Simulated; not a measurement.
Base system: MgH$_{2}$ (space group Pbcn, No. 60; a = 4.4745 Å, b = 5.3945 Å, c = 4.8951 Å; a cell from a computed database, its experimental status unchecked).

Level of theory: DFT with PBEsol, PAW potentials and a 420 eV plane-wave cutoff, no spin-orbit coupling.

One change was made to it. Results:

The band gap drops by 0.44 eV (3.41 eV → 2.97 eV); the density goes up by 0.27 g/cm³ (1.48 g/cm³ → 1.75 g/cm³).

### Question
Which change produced these results?
A) pressure −2 GPa
B) pressure 5 GPa
C) pressure 10 GPa

### Answer
C, pressure 10 GPa. For comparison, the band gap in the other runs: pressure 5 GPa gives 3.41 eV; pressure −2 GPa gives 3.37 eV.

Load acts through the strain it causes; cell and atoms are relaxed under it. Stability against distortions was not tested. No other phases were tried under pressure.
